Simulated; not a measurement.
Consider SrTiO3 in the cubic perovskite structure (space group Pm-3m, No. 221; a = 3.936 Å). Axes: x, y, z lie along the cube axes.

One thing is altered: tensile biaxial strain of 0.47 % in the plane normal to [111], as in epitaxy on a mismatched substrate; the out-of-plane cell vector and the atoms relax.

Levels (PAW): PBE (420 eV, no spin-orbit coupling); r2SCAN (500 eV, spin-orbit coupling left out); HSE06 (420 eV, without spin-orbit coupling); PBE+SOC (420 eV, with spin-orbit coupling).

One geometry, relaxed with PBE, under each level:

```json
[
 {"level": "PBE", "band gap": "1.81 eV", "lowest conduction level above the VBM at special points": "Γ 1.81 eV; L 1.97 eV; F 3.64 eV; P₂ 4.28 eV", "electron mass": "0.69 mₑ out of plane, 0.54 mₑ in plane (at Γ)", "pressure": "-1.10 GPa"},
 {"level": "r2SCAN", "band gap": "…", "lowest conduction level above the VBM at special points": "…", "electron mass": "–", "pressure": "…"},
 {"level": "HSE06", "band gap": "3.24 eV", "lowest conduction level above the VBM at special points": "Γ 3.24 eV; L 3.43 eV; F 5.27 eV", "electron mass": "–", "pressure": "–"},
 {"level": "PBE+SOC", "band gap": "1.80 eV", "lowest conduction level above the VBM at special points": "Γ 1.80 eV; L 1.97 eV; F 3.63 eV; P₂ 4.27 eV", "electron mass": "0.67 mₑ out of plane, 0.54 mₑ in plane (at Γ)", "pressure": "-1.10 GPa"}
]
```

### Question
Give the withheld r2SCAN results.

### Answer

- r2SCAN, band gap: 2.17 eV
- r2SCAN, lowest conduction level above the VBM at special points: Γ 2.17 eV; L 2.33 eV; F 3.98 eV; P₂ 4.63 eV
- r2SCAN, pressure: -5.17 GPa

Single points use the geometry relaxed with PBE. Their cutoffs differ, which shifts pressures a little. The hybrid gap comes from the SCF mesh plus the semilocal run's edge points and a few special points and is an upper bound. Differences between runs with and without spin-orbit coupling are approximate. Masses are band curvatures over ±0.01 Å⁻¹ around the edge. Stability against distortions was not tested. The runs without spin-orbit coupling are not spin-polarised. Many cubic perovskites are stable only at high temperature; tilts and polar distortions were not tested. Labels are those of the standard path for the cell's own space group.
